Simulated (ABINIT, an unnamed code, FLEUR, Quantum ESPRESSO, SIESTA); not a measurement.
One structure in several programs: LaC2 (I4/mmm, 3 atoms in the cell)

Self-consistent single point, at a second geometry (lattice scaled by 0.98). First geometry:

```
CELL_PARAMETERS angstrom
     -1.97717     1.97717     3.28824
      1.97717    -1.97717     3.28824
      1.97717     1.97717    -3.28824
ATOMIC_POSITIONS crystal
  La 0.00000 0.00000 0.00000
  C  0.40186 0.40186 0.00000
  C  0.59814 0.59814 0.00000
```

Shared settings, as the unnamed code writes them: kpoints.mp_grid.grid = 14 14 14; scf.occupations.method = fermi_dirac; scf.occupations.width = 0.0073 Ry. Potentials and cutoffs stand in the table.

```
code                                                                                                                                      model  ΔF from the first geometry (meV/atom)  pressure (GPa)  largest force (eV/Å)           cutoff
----------------  -----------------------------------------------------------------------------------------------------------------------------  -------------------------------------  --------------  --------------------  ---------------
Quantum ESPRESSO                                                                           PBEsol, GBRV 1.5 ultrasoft (PBESOL) pseudopotentials                                    6.4            5.10                 1.998            40 Ry
unnamed                                                                                                         PBEsol, PAW files made with PBE                                    4.0            4.67                 1.735          default
ABINIT                                                                                       PBEsol, PAW (JTH v2.0 PBE PAW, files made for PBE)                                    7.3            5.30                 1.847            26 Ha
SIESTA            GGA PBEsol, numerical atomic orbitals DZP, PseudoDojo PBEsol standard norm-conserving potentials (rewritten from UPF to PSML)                                   32.5            9.85                 3.715      grid 350 Ry
FLEUR                                                                           PBEsol, all-electron FLAPW (FLEUR), scalar-relativistic valence                                    7.5               –                 1.873  Kmax 4.8 1/bohr
```

A dash marks a value that a program does not give, or that is left out as unsure.

The spread over the programs that give each value: ΔF from the first geometry within 28.5 meV/atom; pressure within 5.18 GPa; largest force within 1.980 eV/Å.

SIESTA uses small atom-centred bases, whose incompleteness enters pressures, forces and empty levels differently from a plane-wave cutoff. FLEUR treats all electrons, but the usual bases taken here (sphere radii, linearisation, local orbitals, empty states) were not tested for convergence, so the values are no reference for the others. The unnamed code's pressure is given at a fixed set of plane waves, as the other plane-wave codes print theirs; with its correction for the finite basis it is 4.81 GPa. In the pressure, SIESTA (by 4.75) lies more than 1 GPa from the median of the plane-wave programs.

The starting cell comes from a database of computed structures (which also holds hypothetical and non-ambient phases and stackings), without a prior relaxation at this level. Its lattice was rescaled by a random factor within 2.5 % of one. For this run, on top of that: lattice scaled by 0.98.

Keys are those of the unnamed code.
